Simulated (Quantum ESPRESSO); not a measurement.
## Convergence series on TiC (P1, 2 atoms in the cell)

```
TiC
1.0
    0.00000     2.16572     2.16572
    2.16572     0.00000     2.16572
    2.16572     2.16572     0.00000
Ti C
1 1
Direct
  0.99719   0.98031   0.00445
  0.50281   0.51969   0.49555
```

Level of theory: PBEsol, GBRV 1.5 ultrasoft (PBESOL) pseudopotentials (plane waves; Quantum ESPRESSO).

The starting cell comes from a database of computed structures (which also holds hypothetical and non-ambient phases and stackings), without a prior relaxation at this level. Its atoms were displaced at random from the sites of space group no. 225. Spin polarisation is off. In the base run, with a pressure of about -5 GPa the cell is away from its equilibrium volume at this level. In the base run, forces exceed 1 eV/Å.

Held fixed: ecutwfc = 50 Ry; ecutrho = 400 Ry; occupations = smearing; smearing = gauss; degauss = 0.0036749 Ry; potentials = {Ti: ti_pbesol_v1.4.uspp.F.UPF, C: c_pbesol_v1.2.uspp.F.UPF}; conv_thr = 1e-10 Ry.

ΔF is the free energy per atom less that of the last row (automatic 14 14 14 0 0 0).

| K_POINTS | ΔF (meV/atom) | pressure (GPa) | largest force (eV/Å) | k-points | iterations |
|---|---|---|---|---|---|
| automatic 2 2 2 0 0 0 | 699.0 | 5.89 | 0.824 | 8 | 19 |
| automatic 3 3 3 0 0 0 | 94.4 | -3.55 | 0.757 | 14 | 14 |
| automatic 4 4 4 0 0 0 | 23.2 | -5.02 | 0.846 | 36 | 14 |
| automatic 5 5 5 0 0 0 | 9.7 | -4.88 | 0.880 | 63 | 14 |
| automatic 6 6 6 0 0 0 | 2.1 | -5.05 | 0.974 | 112 | 13 |
| automatic 7 7 7 0 0 0 | 1.13 | -5.10 | 0.978 | 172 | 15 |
| automatic 9 9 9 0 0 0 | 0.42 | -5.08 | 1.010 | 365 | 14 |
| automatic 11 11 11 0 0 0 | 0.16 | -5.08 | 1.031 | 666 | 16 |
| automatic 12 12 12 0 0 0 | 0.13 | -5.08 | 1.033 | 868 | 15 |
| automatic 14 14 14 0 0 0 | 0.00 | -5.08 | 1.039 | 1376 | 20 |

Largest force within 0.02 eV/Å of the last row: from K_POINTS = automatic 11 11 11 0 0 0 on; the one before it is off by 0.030 eV/Å. The value it settles on is 1.039 eV/Å at this level of theory and with the other settings as held.

Energy within 5 meV/atom of the last row: from K_POINTS = automatic 6 6 6 0 0 0 on; the one before it is off by 9.7 meV/atom.

Left out of this page: 1 run of the series unsound by tests on forces, stress, charge or solver warnings.
